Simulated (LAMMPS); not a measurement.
Size series of C (diamond structure), shape sphere: energies at 0 K of the shapes as cut and relaxed, without annealing.

Level of theory: classical MD, pair style tersoff, file SiC_Erhart-Albe.tersoff (LAMMPS).

| atoms | energy above bulk |
|---|---|
| 293 | - |
| 717 | 0.394 eV/atom |
| 2485 | 0.286 eV/atom |

Caution: at ambient pressure bulk diamond is metastable against graphite, and the energies here are counted from bulk diamond.

Caution (row 293): the potential energy dips on heating as the particle rearranges, so the shape as cut isn't a settled one and no energy is given for it.

Caution (row 717): the potential energy stays flat from 1200 to 1680 K while the crystalline order falls, so this particle rearranges too. Its energy is that of the bare shape as cut, not of a settled particle.
